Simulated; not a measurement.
The starting structures come from a database of crystals and need not be the phases stable at ambient conditions.

Data:

```
CELL_PARAMETERS angstrom
      4.00239     0.00000     0.00000
      0.00000     6.57780     0.00000
      2.00120     0.00000     3.46617
ATOMIC_POSITIONS crystal
  Al 0.33333 0.99932 0.33333
  Al 0.66667 0.49932 0.66667
  As 0.33333 0.62468 0.33333
  As 0.66667 0.12468 0.66667
```

Space group of this cell: P6_3mc, wurtzite. The cell is taken as given.

These are PBEsol (plane waves, PAW) values and carry that method's errors.

The current runs along the normal of the first two printed vectors; no spin-orbit coupling. Scaled by the factor s: both lengths across the current (ions clamped). Meshes 10×6×10 and 8×6 across the current in all rows.

| s | mean pressure (GPa) | slowest mid-gap decay constant κ (1/Å) |
|---|---|---|
| 0.98 | 3.3 | 0.133 |
| 1.00 | 0.1 | 0.117 |
| 1.02 | -2.5 | ? |

Task: Take the slope of the slowest mid-gap decay constant κ against ln s from the two given rows, extrapolate to s = 1.02, and say what the run there gives.

Result: Slope = (0.133 − 0.117) / ln 0.98 = -0.792 1/Å. The line gives 0.117 + (-0.792) × ln 1.02 = 0.101 1/Å. The run gives 0.100 1/Å, 0.001 1/Å under the line, 8 % of the predicted step.
